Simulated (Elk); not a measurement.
A self-consistent single point of BaCd₂P₂ (P-3m1, 5 atoms in the cell) with Elk.

Method: LDA (PW92), spin-orbit coupling in second variation, all-electron FP-LAPW, Elk's shipped species files, default APW+lo basis run with Elk.

```yaml
crystal:
  lattice:
    - [4.39505, 0.00000, 0.00000]
    - [-2.19752, 3.80622, 0.00000]
    - [0.00000, 0.00000, 7.54251]
  atoms:
    - { symbol: Ba, position: [0.00000, 0.00000, 0.00000] }
    - { symbol: Cd, position: [0.66667, 0.33333, 0.36969] }
    - { symbol: Cd, position: [0.33333, 0.66667, 0.63031] }
    - { symbol: P, position: [0.66667, 0.33333, 0.73157] }
    - { symbol: P, position: [0.33333, 0.66667, 0.26843] }
```

Reference input (self-consistent single point, DFT, LDA (PW92), all-electron FP-LAPW, Elk's shipped species files, default APW+lo basis): swidth = 0.000367493 Ha; ngridk = 5 5 3; maxscl = 100. This run's input differs from it in these lines:

```diff
@@ -2,2 +2,11 @@
   0
+
+spinorb
+  .true.
+
+lmaxi
+  3
+
+nempty
+  10
```

Output, abridged:

```
│ Self-consistent loop started │
│ Loop number : 1 │
 total energy                :     -19995.4169467
 total moment                :  -0.2093825448E-19 -0.1370491747E-19  0.3112089570E-22
│ Loop number : 2 │
 total energy                :     -19995.9444037
 total moment                :   0.3989351857E-18  0.6594486490E-18  0.2290785813E-22
RMS change in Kohn-Sham potential (target) :   0.1181075817     (  0.1000000000E-05)
Absolute change in total energy (target)   :   0.5274569791     (  0.1000000000E-03)
│ Loop number : 3 │
 total energy                :     -19997.1947767
   [... lines left out ...]
 total energy                :     -19997.2614805
 total moment                :   0.5009438062E-16  0.8346212226E-16 -0.1520845319E-22
RMS change in Kohn-Sham potential (target) :   0.6963384124E-07 (  0.1000000000E-05)
Absolute change in total energy (target)   :   0.2290147859E-03 (  0.1000000000E-03)
│ Loop number : 16 │
 total energy                :     -19997.2614786
 total moment                :   0.5009938153E-16  0.8347100465E-16  0.4160028110E-20
RMS change in Kohn-Sham potential (target) :   0.3282932075E-07 (  0.1000000000E-05)
Absolute change in total energy (target)   :   0.5535562013E-04 (  0.1000000000E-03)
Convergence targets achieved

│ Loop number : 17 │

Energies :
 Fermi                       :     0.206502165804
 xc effective B-field        :    -0.301821771183E-08
 external B-field            :      0.00000000000
 total energy                :     -19997.2614774
 (external B-field energy excluded from total)

Density of states at Fermi energy :   0.2694986714E-06
 (states/Hartree/unit cell)

Estimated indirect band gap :   0.2139962650E-01
 from k-point      1 to k-point      6
Estimated direct band gap   :   0.2234798197E-01
 at k-point      1

Charges :
 core                        :    116.0000000
 valence                     :    66.00000000
 interstitial                :    8.310011521
 muffin-tins (core leakage)
  species :    1 (Ba)
   atom    1                 :    53.71514552     (  0.5452075165E-05)
   [... lines left out ...]
  species :    3 (P)
   atom    1                 :  -0.5064615053E-21  0.2229251155E-22   0.000000000
   atom    2                 :  -0.5064615053E-21  0.2229251155E-22   0.000000000
 total in muffin-tins        :  -0.7748189464E-20 -0.7452792138E-21 -0.4762591575E-23
 total moment                :   0.5010227067E-16  0.8349080454E-16 -0.1975937447E-22

│ Self-consistent loop stopped │
```

The run converged in 17 iterations. The count includes the last loop, which Elk runs after its targets are met. Against the reference run the gap on the mesh goes from 0.609 to 0.582 eV.

The starting cell comes from a database of computed structures (which also holds hypothetical and non-ambient phases and stackings), without a prior relaxation at this level. Its lattice was rescaled by a random factor within 2.5 % of one. Values depend on the basis (sphere radii, cutoffs, local orbitals), which need not be converged.

Cost on one core of a shared machine: roughly 2 min.
